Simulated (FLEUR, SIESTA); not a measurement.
A SIESTA input for a self-consistent single point of KNbO3 (P4mm, 5 atoms in the cell) (DFT, GGA PBE, numerical atomic orbitals DZP, PseudoDojo PBE standard norm-conserving potentials (rewritten from UPF to PSML)):

```
# files in the folder: K.psml Nb.psml O.psml (PseudoDojo PBE standard)
SystemName  KNbO3
SystemLabel knbo3

NumberOfAtoms                5
NumberOfSpecies              3
%block ChemicalSpeciesLabel
  1 19 K
  2 41 Nb
  3 8 O
%endblock ChemicalSpeciesLabel
LatticeConstant              1.0 Bohr
%block LatticeVectors
     7.677448908    0.000000000    0.000000000
     0.000000000    7.677448908    0.000000000
     0.000000000    0.000000000    7.863637954
%endblock LatticeVectors
AtomicCoordinatesFormat      Fractional
%block AtomicCoordinatesAndAtomicSpecies
     0.500000000    0.500000000    0.499950000  1
     0.000000000    0.000000000    0.014920000  2
     0.500000000    0.000000000    0.974140000  3
     0.000000000    0.500000000    0.974140000  3
     0.000000000    0.000000000    0.471650000  3
%endblock AtomicCoordinatesAndAtomicSpecies

XC.functional                GGA
XC.authors                   PBE
PAO.BasisSize                DZP
PAO.EnergyShift              0.01 Ry
MeshCutoff                   300 Ry
%block kgrid.MonkhorstPack
    7   0   0  0.0
    0   7   0  0.0
    0   0   7  0.0
%endblock kgrid.MonkhorstPack
OccupationFunction           FD
ElectronicTemperature        10 K

MaxSCFIterations             150
SCF.Mixer.Method             Pulay
SCF.Mixer.Weight             0.1
SCF.Mixer.History            8
SCF.DM.Tolerance             1.0E-05
Diag.ParallelOverK           true
WriteForces                  true
```

Question: Translate this input to FLEUR.

Answer: One input that does it (others would too):

Input of the input generator:

```
scf KNbO3
&input film=f /
4.0627310000 0.0000000000 0.0000000000
0.0000000000 4.0627310000 0.0000000000
0.0000000000 0.0000000000 4.1612580000
1.8897261246
1.0 1.0 1.0

5
19 0.5000000000 0.5000000000 0.4999500000
41 0.0000000000 0.0000000000 0.0149200000
8 0.5000000000 0.0000000000 0.9741400000
8 0.0000000000 0.5000000000 0.9741400000
8 0.0000000000 0.0000000000 0.4716500000

&comp jspins=1 /
&kpt div1=7 div2=7 div3=7 /
&end /
```

```xml
<?xml version="1.0" encoding="UTF-8" standalone="no"?>
<fleurInput fleurInputVersion="0.39">
   <comment>
      scf KNbO3                                                                                           
   </comment>
   <calculationSetup>
      <cutoffs Kmax="4.8" Gmax="19.2" GmaxXC="19.2" numbands="0"/>
      <scfLoop itmax="100" minDistance="0.00001" maxIterBroyd="99" imix="Anderson" alpha="0.05" precondParam="0.0" spinf="2.0"/>
      <coreElectrons ctail="T" frcor="F" kcrel="0" coretail_lmax="0"/>
      <xcFunctional name="pbe" relativisticCorrections="F"/>
      <magnetism jspins="1"/>
      <soc l_soc="F" theta="0.0" phi="0.0" spav="F"/>
      <expertModes spex="0" secvar="F"/>
      <geometryOptimization l_f="T" forcealpha="1.0" forcemix="BFGS" epsdisp="0.00001" epsforce="0.00001"/>
      <ldaU l_linMix="F" mixParam="0.05" spinf="1.0"/>
   </calculationSetup>
   <cell>
      <bzIntegration valenceElectrons="40.0" mode="hist" fermiSmearingEnergy="0.0001">
         <kPointListSelection listName="default-1"/>
         <!-- k-points included here -->
         <xi:include xmlns:xi="http://www.w3.org/2001/XInclude" href="kpts.xml"> </xi:include>
      </bzIntegration>
      <!-- symmetry operations included here -->
      <xi:include xmlns:xi="http://www.w3.org/2001/XInclude" href="sym.xml"> </xi:include>
      <bulkLattice scale="1.0">
         <bravaisMatrix>
            <row-1>    7.6774489079222832     0.0000000000000000     0.0000000000000000</row-1>
            <row-2>    0.0000000000000000     7.6774489079222832     0.0000000000000000</row-2>
            <row-3>    0.0000000000000000     0.0000000000000000     7.8636379538007466</row-3>
         </bravaisMatrix>
      </bulkLattice>
   </cell>
   <atomSpecies>
      <species name="Potassium (K)" element="K" atomicNumber="19">
         <mtSphere radius="2.63" gridPoints="925" logIncrement="0.013"/>
         <atomicCutoffs lmax="10" lnonsphr="8"/>
         <electronConfig flipSpins="F">
            <coreConfig>(1s1/2) (2s1/2) (2p1/2) (2p3/2)</coreConfig>
            <valenceConfig>(3s1/2) (3p1/2) (3p3/2) (4s1/2)</valenceConfig>
            <stateOccupation state="(4s1/2)" spinUp="0.5" spinDown="0.5"/>
         </electronConfig>
         <energyParameters s="4" p="4" d="3" f="4"/>
         <lo type="SCLO" l="0" n="3" eDeriv="0"/>
         <lo type="SCLO" l="1" n="3" eDeriv="0"/>
      </species>
      <species name="Niobium (Nb)" element="Nb" atomicNumber="41">
         <mtSphere radius="2.10" gridPoints="741" logIncrement="0.017"/>
         <atomicCutoffs lmax="8" lnonsphr="6"/>
         <electronConfig flipSpins="F">
            <coreConfig>(1s1/2) (2s1/2) (2p1/2) (2p3/2) (3s1/2) (3p1/2) (3p3/2) (3d3/2) (3d5/2)</coreConfig>
            <valenceConfig>(4s1/2) (4p1/2) (4p3/2) (5s1/2) (4d3/2) (4d5/2)</valenceConfig>
            <stateOccupation state="(5s1/2)" spinUp="0.5" spinDown="0.5"/>
            <stateOccupation state="(4d3/2)" spinUp="0.8" spinDown="0.8"/>
            <stateOccupation state="(4d5/2)" spinUp="1.2" spinDown="1.2"/>
         </electronConfig>
         <energyParameters s="5" p="5" d="4" f="4"/>
         <lo type="SCLO" l="0" n="4" eDeriv="0"/>
         <lo type="SCLO" l="1" n="4" eDeriv="0"/>
      </species>
      <species name="Oxygen (O)" element="O" atomicNumber="8">
         <mtSphere radius="1.18" gridPoints="417" logIncrement="0.025"/>
         <atomicCutoffs lmax="6" lnonsphr="4"/>
         <electronConfig flipSpins="F">
            <coreConfig>(1s1/2)</coreConfig>
            <valenceConfig>(2s1/2) (2p1/2) (2p3/2)</valenceConfig>
            <stateOccupation state="(2p1/2)" spinUp="0.6666666666667" spinDown="0.6666666666667"/>
            <stateOccupation state="(2p3/2)" spinUp="1.3333333333333" spinDown="1.3333333333333"/>
         </electronConfig>
         <energyParameters s="2" p="2" d="3" f="4"/>
      </species>
   </atomSpecies>
   <atomGroups>
      <atomGroup species="Potassium (K)">
         <relPos label="                   1">1.000/2.000 1.000/2.000 .4999500000</relPos>
         <force calculate="T" relaxXYZ="TTT"/>
      </atomGroup>
      <atomGroup species="Niobium (Nb)">
         <relPos label="                   2">.0000000000 .0000000000 .0149200000</relPos>
         <force calculate="T" relaxXYZ="TTT"/>
      </atomGroup>
      <atomGroup species="Oxygen (O)">
         <relPos label="                   3">1.000/2.000 .0000000000 -.0258600000</relPos>
         <relPos label="                   4">.0000000000 1.000/2.000 -.0258600000</relPos>
         <force calculate="T" relaxXYZ="TTT"/>
      </atomGroup>
      <atomGroup species="Oxygen (O)">
         <relPos label="                   5">.0000000000 .0000000000 .4716500000</relPos>
         <force calculate="T" relaxXYZ="TTT"/>
      </atomGroup>
   </atomGroups>
   <output dos="F" band="F" slice="F">
      <checks vchk="F" cdinf="F"/>
      <bandDOS minEnergy="-.5*Htr" maxEnergy="0.5*Htr" sigma="0.015" storeEVData="T"/>
      <vacuumDOS vacdos="F" integ="F" star="F" nstars="0" locx1="0.0" locy1="0.0" locx2="0.0" locy2="0.0" nstm="0" tworkf="0.0"/>
      <unfoldingBand unfoldBand="F" supercellX="1" supercellY="1" supercellZ="1"/>
      <plotting iplot="0" polar="F">
         <plot TwoD="T" vec1="  1.0  0.0  0.0" vec2="  0.0  1.0  0.0" vec3="  0.0  0.0  1.0" zero="  0.0  0.0  0.0" file="plot"/>
      </plotting>
      <chargeDensitySlicing numkpt="0" minEigenval="0.0" maxEigenval="0.0" nnne="0" pallst="F"/>
      <specialOutput eonly="F"/>
      <magneticCircularDichroism mcd="F" energyLo="-10.0" energyUp="0.0"/>
   </output>
  <!-- We include the file relax.xml here to enable relaxations (see documentation) -->
  <xi:include xmlns:xi="http://www.w3.org/2001/XInclude" href="relax.xml"> <xi:fallback/> </xi:include>
</fleurInput>
```

Basis settings and potentials, where a program has them, do not carry over. This input uses DFT, PBE, all-electron FLAPW (FLEUR), scalar-relativistic valence.

The starting cell comes from a database of computed structures (which also holds hypothetical and non-ambient phases and stackings), without a prior relaxation at this level. Its lattice was rescaled by a random factor within 2.5 % of one.
